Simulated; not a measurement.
Cell and atoms of amorphous Si₂₄O₄₈Zn: The frame is taken from the quench, at a set temperature of 300 K (mean kinetic temperature of the stretch 311 K), run with the CHGNet potential and a short-range wall. O atoms were pushed apart under 1.9 Å during the dynamics, to hinder bonds among them. The volume is set by the preparation, not predicted. It is a model cell: composition and starting density were chosen by hand, and all elements were melted together. Formal charges leave 2 electrons over. The stretch lasted under a few ps.

```yaml
crystal:
  lattice:
    - [10.32204, 0.00000, 0.00000]
    - [0.00000, 10.32204, 0.00000]
    - [0.00000, 0.00000, 10.32204]
  atoms:
    - { symbol: Si, position: [0.48218, 0.51394, 0.48409] }
    - { symbol: Si, position: [0.69062, 0.63014, 0.85039] }
    - { symbol: Si, position: [0.93337, 0.70769, 0.91573] }
    - { symbol: Si, position: [0.17552, 0.81292, 0.00192] }
    - { symbol: Si, position: [0.73129, 0.90189, 0.91942] }
    - { symbol: Si, position: [0.29488, 0.55615, 0.98248] }
    - { symbol: Si, position: [0.04786, 0.51404, 0.32688] }
    - { symbol: Si, position: [0.97193, 0.34369, 0.57564] }
    - { symbol: Si, position: [0.31085, 0.09412, 0.96468] }
    - { symbol: Si, position: [0.46796, 0.77849, 0.40780] }
    - { symbol: Si, position: [0.59202, 0.05372, 0.37973] }
    - { symbol: Si, position: [0.77630, 0.52178, 0.08501] }
    - { symbol: Si, position: [0.55963, 0.10147, 0.79582] }
    - { symbol: Si, position: [0.18179, 0.17525, 0.48406] }
    - { symbol: Si, position: [0.46456, 0.49590, 0.75182] }
    - { symbol: Si, position: [0.95328, 0.29652, 0.10907] }
    - { symbol: Si, position: [0.34513, 0.22448, 0.71300] }
    - { symbol: Si, position: [0.67070, 0.26374, 0.59104] }
    - { symbol: Si, position: [0.34382, 0.56432, 0.26296] }
    - { symbol: Si, position: [0.00994, 0.79610, 0.26842] }
    - { symbol: Si, position: [0.12286, 0.32592, 0.85146] }
    - { symbol: Si, position: [0.22717, 0.90425, 0.42786] }
    - { symbol: Si, position: [0.32277, 0.11521, 0.25755] }
    - { symbol: Si, position: [0.82199, 0.02481, 0.18350] }
    - { symbol: O, position: [0.82193, 0.36719, 0.07182] }
    - { symbol: O, position: [0.02788, 0.39018, 0.22505] }
    - { symbol: O, position: [0.20589, 0.01774, 0.52512] }
    - { symbol: O, position: [0.67468, 0.99369, 0.80210] }
    - { symbol: O, position: [0.26727, 0.26386, 0.58448] }
    - { symbol: O, position: [0.63835, 0.13528, 0.50544] }
    - { symbol: O, position: [0.09739, 0.82099, 0.39666] }
    - { symbol: O, position: [0.19760, 0.55333, 0.32743] }
    - { symbol: O, position: [0.05390, 0.36225, 0.71661] }
    - { symbol: O, position: [0.71577, 0.55182, 0.22361] }
    - { symbol: O, position: [0.03776, 0.27256, 0.97239] }
    - { symbol: O, position: [0.40979, 0.56831, 0.87799] }
    - { symbol: O, position: [0.88288, 0.85666, 0.90322] }
    - { symbol: O, position: [0.71091, 0.07583, 0.28329] }
    - { symbol: O, position: [0.64149, 0.77203, 0.91013] }
    - { symbol: O, position: [0.97571, 0.46808, 0.46390] }
    - { symbol: O, position: [0.24926, 0.94864, 0.96084] }
    - { symbol: O, position: [0.46250, 0.10116, 0.92874] }
    - { symbol: O, position: [0.40766, 0.70788, 0.27391] }
    - { symbol: O, position: [0.43629, 0.33803, 0.77733] }
    - { symbol: O, position: [0.47056, 0.12972, 0.30312] }
    - { symbol: O, position: [0.96458, 0.64680, 0.29472] }
    - { symbol: O, position: [0.82227, 0.31755, 0.60696] }
    - { symbol: O, position: [0.61644, 0.54589, 0.73885] }
    - { symbol: O, position: [0.89206, 0.90383, 0.25368] }
    - { symbol: O, position: [0.02689, 0.20648, 0.50237] }
    - { symbol: O, position: [0.56164, 0.90507, 0.39576] }
    - { symbol: O, position: [0.28188, 0.70361, 0.02759] }
    - { symbol: O, position: [0.54412, 0.65967, 0.46730] }
    - { symbol: O, position: [0.08902, 0.72793, 0.89979] }
    - { symbol: O, position: [0.90477, 0.61137, 0.04450] }
    - { symbol: O, position: [0.39094, 0.52189, 0.61481] }
    - { symbol: O, position: [0.43520, 0.09207, 0.69166] }
    - { symbol: O, position: [0.23110, 0.21277, 0.33938] }
    - { symbol: O, position: [0.93172, 0.14169, 0.15509] }
    - { symbol: O, position: [0.19084, 0.46038, 0.90596] }
    - { symbol: O, position: [0.66553, 0.54102, 0.98094] }
    - { symbol: O, position: [0.27605, 0.96563, 0.28911] }
    - { symbol: O, position: [0.64591, 0.22626, 0.73982] }
    - { symbol: O, position: [0.29514, 0.15930, 0.10611] }
    - { symbol: O, position: [0.73117, 0.98209, 0.05410] }
    - { symbol: O, position: [0.42159, 0.45726, 0.35128] }
    - { symbol: O, position: [0.33995, 0.81591, 0.50124] }
    - { symbol: O, position: [0.08583, 0.83116, 0.13295] }
    - { symbol: O, position: [0.60641, 0.40565, 0.51263] }
    - { symbol: O, position: [0.84222, 0.63133, 0.80536] }
    - { symbol: O, position: [0.33167, 0.49399, 0.12159] }
    - { symbol: O, position: [0.24569, 0.19957, 0.84569] }
    - { symbol: Zn, position: [0.75075, 0.46592, 0.38120] }
```

The numbers are results of PBE, scalar-relativistic without spin-orbit coupling (plane waves to 420 eV, PAW), not measurements. Sampling: the zone centre alone; Fermi-Dirac width 0.02 eV; no spin polarisation.

Problem. What static pressure (without the ions' kinetic part) does the frame have on this sampling and cutoff?

Solution. 1.18 GPa

Problem. What forces act on the atoms?

Solution. 
| atom | Fx | Fy | Fz |
|---|---|---|---|
| Si1 | 1.56 | -1.47 | 1.07 |
| Si2 | -0.93 | -1.17 | 1.20 |
| Si3 | -0.32 | -1.43 | 0.19 |
| Si4 | -0.49 | 0.27 | 1.23 |
| Si5 | 0.10 | 0.31 | 0.10 |
| Si6 | 0.09 | -1.43 | -0.49 |
| Si7 | -1.24 | -0.75 | -0.77 |
| Si8 | 0.38 | -0.18 | -1.08 |
| Si9 | 0.06 | -0.57 | 0.83 |
| Si10 | -1.57 | 0.65 | -0.44 |
| Si11 | 0.02 | 2.60 | -1.78 |
| Si12 | 0.41 | -0.71 | 1.80 |
| Si13 | 0.06 | 0.16 | 0.12 |
| Si14 | -1.01 | -0.98 | 0.26 |
| Si15 | 0.18 | -0.61 | 0.58 |
| Si16 | 1.28 | -0.60 | 1.06 |
| Si17 | 1.72 | 0.02 | -0.14 |
| Si18 | 1.11 | 1.97 | -1.33 |
| Si19 | -1.18 | -1.33 | -0.63 |
| Si20 | -0.72 | 0.56 | -0.67 |
| Si21 | -0.41 | 1.59 | 2.26 |
| Si22 | 0.44 | -2.31 | -0.92 |
| Si23 | -0.05 | -0.12 | -0.70 |
| Si24 | -0.53 | 0.87 | -0.34 |
| O25 | -0.59 | 0.38 | -0.22 |
| O26 | -0.50 | -0.56 | -1.12 |
| O27 | -1.01 | 3.89 | 1.20 |
| O28 | -0.47 | 0.01 | 0.30 |
| O29 | 0.17 | -0.14 | 0.29 |
| O30 | -0.19 | 0.19 | 0.70 |
| O31 | 0.45 | 0.63 | 0.36 |
| O32 | 0.67 | 0.64 | 0.17 |
| O33 | -0.63 | -0.23 | -1.09 |
| O34 | 0.02 | 0.11 | 0.26 |
| O35 | 0.01 | 0.00 | 0.04 |
| O36 | 0.54 | 0.19 | -0.65 |
| O37 | -0.33 | 0.58 | 0.13 |
| O38 | 1.14 | -0.04 | -0.74 |
| O39 | 0.16 | -0.33 | -0.77 |
| O40 | 0.76 | -1.15 | 1.70 |
| O41 | -0.54 | 0.07 | -0.39 |
| O42 | 1.86 | -0.10 | -0.49 |
| O43 | -0.02 | 0.73 | 0.08 |
| O44 | -0.58 | 0.50 | -0.61 |
| O45 | 0.75 | -0.36 | 0.66 |
| O46 | 0.25 | 0.13 | -0.38 |
| O47 | -0.62 | -0.44 | -0.17 |
| O48 | -0.98 | 0.33 | -0.26 |
| O49 | 0.24 | -0.96 | 0.45 |
| O50 | 0.53 | 1.20 | 0.68 |
| O51 | -0.61 | -1.97 | 0.33 |
| O52 | 0.27 | 1.05 | 0.39 |
| O53 | 1.17 | -1.29 | 1.12 |
| O54 | -0.69 | 0.32 | -1.02 |
| O55 | 0.41 | 1.37 | -1.04 |
| O56 | -0.03 | 0.18 | -0.62 |
| O57 | -0.41 | 0.65 | -0.04 |
| O58 | -0.44 | -0.09 | 0.63 |
| O59 | -0.86 | 0.14 | 0.05 |
| O60 | 0.00 | -0.07 | 0.13 |
| O61 | -0.60 | 0.22 | -1.84 |
| O62 | 0.35 | 0.21 | -0.41 |
| O63 | -0.70 | -0.60 | 1.29 |
| O64 | 0.02 | -0.44 | 0.24 |
| O65 | 0.55 | 0.32 | 0.79 |
| O66 | 0.21 | 0.66 | 0.45 |
| O67 | 0.52 | -0.01 | -1.47 |
| O68 | 0.77 | -0.26 | -0.65 |
| O69 | -0.55 | -1.02 | 0.95 |
| O70 | 0.73 | 0.54 | -0.13 |
| O71 | 0.49 | -0.32 | 0.24 |
| O72 | -0.99 | -0.29 | -0.25 |
| Zn73 | 0.32 | 0.08 | -0.63 |
(forces in eV/Å)
